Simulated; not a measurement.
Take SiC in the zinc blende structure (space group F-43m, No. 216) as the base.

```
SiC
1.0
    0.00000     2.18988     2.18988
    2.18988     0.00000     2.18988
    2.18988     2.18988     0.00000
Si C
1 1
Direct
  0.00000   0.00000   0.00000
  0.25000   0.25000   0.25000
```

Cartesian axes are those of the cell as printed.

Level of theory: PBE (PAW; 420 eV plane waves; without spin-orbit coupling).

Strains are applied to the cell and any free atomic positions relax.

One change was made to it. Results:

```csv
quantity,base,after
"pressure (mean of the normal stresses, compression positive)",0.00 GPa,2.17 GPa
electron mass,"0.68 mₑ along k, 0.23 mₑ across (at X)","0.66 mₑ along k, 0.23 mₑ across (at X)"
```

What was done to the base?
A) uniaxial strain ε_zz = −2.00 %
B) uniaxial strain ε_zz = +2.00 %
C) uniaxial strain ε_zz = −1.00 %

C, uniaxial strain ε_zz = −1.00 %. For comparison, the electron mass in the other runs: uniaxial strain ε_zz = −2.00 % gives 0.65 mₑ along k, 0.23 mₑ across (at X); uniaxial strain ε_zz = +2.00 % gives 0.67 mₑ along k, 0.23 mₑ across (at X).

The levels and masses belong to the bands next to the band gap. Masses are band curvatures over ±0.01 Å⁻¹ around the edge. Along k means along the line from Γ to the band edge. No phonon test of stability was made.
